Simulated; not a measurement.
A structure of (Ru,Co) alloy cell Co3Ru (hexagonal close-packed start) (started ferromagnetic) off equilibrium:

```xyz
32
Lattice="1.2770 -6.6308 -4.1097 -1.2763 6.6299 -4.1081 6.3836 2.2107 4.1086" Properties=species:S:1:pos:R:3 pbc="T T T"
Co     1.3361    -0.7198    -3.1316
Ru     0.0604     1.4667    -2.9973
Co     1.2889    -5.1184    -3.1367
Co     2.5253     5.8938    -3.0494
Co     2.5358     1.4874    -3.0984
Co     2.4701     1.4965     1.0611
Co     1.2786     3.7481    -3.0957
Co     2.5108    -2.9377    -3.0688
Co     0.0530     5.9037    -3.0478
Co     6.4159    -0.7783     1.0062
Co     5.1187     1.3982     1.0323
Co     3.7884     3.7046    -3.0885
Ru     3.7444     3.5970     1.0409
Co     3.7543    -0.7168    -3.1029
Co     5.1966     5.9057     1.0328
Ru     5.1282     1.3844    -3.1238
Co     2.5677    -1.5100    -1.0465
Co     1.2764     0.7488    -0.9643
Co     1.3105     0.7251    -5.1587
Ru     3.7814     5.2230    -1.0069
Ru     3.7343     0.7426    -0.9627
Co     3.7623     0.7887    -5.1910
Co     2.4519     2.9489    -1.0912
Co     3.7778    -3.7057    -0.9592
Co     2.5366    -1.4808    -5.1274
Co     0.0720     2.9274    -5.1399
Ru     6.4875     0.7544     3.0050
Ru     5.1788     2.9472    -1.0813
Co     6.3573    -3.6984    -0.9900
Ru     5.1464    -1.4645    -1.0489
Co     1.3140    -3.6531    -5.1187
Co     6.4641     0.7176    -0.9893
```
Starting moments (μB, in the order of the record's atoms Co Ru Co Co Co Co Co Co Co Co Co Co Ru Co Co Ru Co Co Co Ru Ru Co Co Co Co Co Ru Ru Co Ru Co Co): 1.7 0.0 1.7 1.7 1.7 1.7 1.7 1.7 1.7 1.7 1.7 1.7 0.0 1.7 1.7 0.0 1.7 1.7 1.7 0.0 0.0 1.7 1.7 1.7 1.7 1.7 0.0 0.0 1.7 0.0 1.7 1.7.

All values below come from PBE (plane waves to 420 eV, PAW). Scalar-relativistic, without spin–orbit coupling. Its k-point mesh 5×5×5, Fermi–Dirac width 0.05 eV.

Q: What forces act on the atoms (eV/Å, in the order given), and what is the pressure?

A: 
```json
[
 {"atom": "Co1", "Fx": "-0.105", "Fy": "-0.130", "Fz": "0.094"},
 {"atom": "Ru2", "Fx": "-0.650", "Fy": "0.012", "Fz": "-0.616"},
 {"atom": "Co3", "Fx": "0.006", "Fy": "-0.073", "Fz": "0.143"},
 {"atom": "Co4", "Fx": "-0.027", "Fy": "-0.077", "Fz": "-0.115"},
 {"atom": "Co5", "Fx": "0.242", "Fy": "-0.061", "Fz": "0.066"},
 {"atom": "Co6", "Fx": "0.117", "Fy": "-0.086", "Fz": "-0.051"},
 {"atom": "Co7", "Fx": "0.061", "Fy": "-0.173", "Fz": "0.064"},
 {"atom": "Co8", "Fx": "-0.020", "Fy": "-0.042", "Fz": "-0.100"},
 {"atom": "Co9", "Fx": "-0.085", "Fy": "0.015", "Fz": "-0.087"},
 {"atom": "Co10", "Fx": "-0.037", "Fy": "0.083", "Fz": "0.130"},
 {"atom": "Co11", "Fx": "-0.027", "Fy": "0.300", "Fz": "-0.109"},
 {"atom": "Co12", "Fx": "0.144", "Fy": "-0.157", "Fz": "0.058"},
 {"atom": "Ru13", "Fx": "0.621", "Fy": "0.552", "Fz": "-0.259"},
 {"atom": "Co14", "Fx": "0.182", "Fy": "-0.174", "Fz": "0.156"},
 {"atom": "Co15", "Fx": "-0.060", "Fy": "-0.146", "Fz": "-0.090"},
 {"atom": "Ru16", "Fx": "-0.145", "Fy": "0.547", "Fz": "0.366"},
 {"atom": "Co17", "Fx": "-0.019", "Fy": "0.081", "Fz": "0.127"},
 {"atom": "Co18", "Fx": "0.091", "Fy": "-0.046", "Fz": "-0.160"},
 {"atom": "Co19", "Fx": "-0.025", "Fy": "0.037", "Fz": "0.057"},
 {"atom": "Ru20", "Fx": "0.773", "Fy": "-0.474", "Fz": "-0.013"},
 {"atom": "Ru21", "Fx": "0.710", "Fy": "-0.075", "Fz": "-0.526"},
 {"atom": "Co22", "Fx": "-0.012", "Fy": "-0.111", "Fz": "0.160"},
 {"atom": "Co23", "Fx": "0.187", "Fy": "0.043", "Fz": "0.182"},
 {"atom": "Co24", "Fx": "0.101", "Fy": "0.078", "Fz": "-0.184"},
 {"atom": "Co25", "Fx": "-0.055", "Fy": "0.079", "Fz": "-0.069"},
 {"atom": "Co26", "Fx": "-0.200", "Fy": "0.121", "Fz": "0.013"},
 {"atom": "Ru27", "Fx": "-0.607", "Fy": "-0.337", "Fz": "0.588"},
 {"atom": "Ru28", "Fx": "-0.708", "Fy": "0.060", "Fz": "0.503"},
 {"atom": "Co29", "Fx": "0.194", "Fy": "-0.002", "Fz": "-0.149"},
 {"atom": "Ru30", "Fx": "-0.511", "Fy": "0.175", "Fz": "-0.029"},
 {"atom": "Co31", "Fx": "-0.061", "Fy": "-0.025", "Fz": "0.005"},
 {"atom": "Co32", "Fx": "-0.075", "Fy": "0.007", "Fz": "-0.153"}
]
```

Pressure: -0.09 GPa.
